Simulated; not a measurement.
Starting structure for a constructed model of the (110) surface of bcc Ta, a layer of Sn in place of the second plane (bottom of the slab: a bare face, its two planes held).

```xyz
6
Lattice="2.8744 0.0000 0.0000 -0.9581 2.7100 0.0000 0.0000 0.0000 27.5000" Properties=species:S:1:pos:R:3 pbc="T T T"
Ta     0.9581     1.3550     8.0687
Ta     0.0000     0.0000    10.4156
Ta     0.9581     1.3550    12.7625
Ta     0.0000     0.0000    15.1095
Sn     0.9581     1.3550    17.2704
Ta     0.0000     0.0000    19.4313
```

Level of theory: PBE (plane waves to 420 eV, PAW).

Set-up: 6 atoms, 11.4 Å thick at the start; mesh 14x14x1; 0.1 eV smearing; dipole correction on; 2 atoms held, the rest relaxed; start symmetry kept, larger cells not searched; no spin, no spin-orbit, no U. Held atoms (counted from 1): 1, 2.

Which atoms move most when this structure relaxes, how far, and what energy is gained?

the energy falls by 0.35 eV. In PBE it lies 0.35 eV a 1x1 cell over the lowest computed structure of the same composition (a layer of Sn in place of the third plane). Moves over a fifth of the largest (Å, atoms counted from 1):

| atom | Δx | Δy | Δz |
|---|---|---|---|
| Ta6 | 0.00 | 0.00 | 0.41 |
| Sn5 | 0.00 | 0.00 | 0.21 |

Path of the relaxation:

| step | E − E_final (eV) | largest force component (eV/Å) |
|---|---|---|
| 1 | 0.347 | 1.857 |
| 2 | 0.057 | 0.599 |
| 3 | 0.002 | 0.138 |
| 4 | 0.000 | 0.008 |
| 5 | 0.000 | 0.008 |
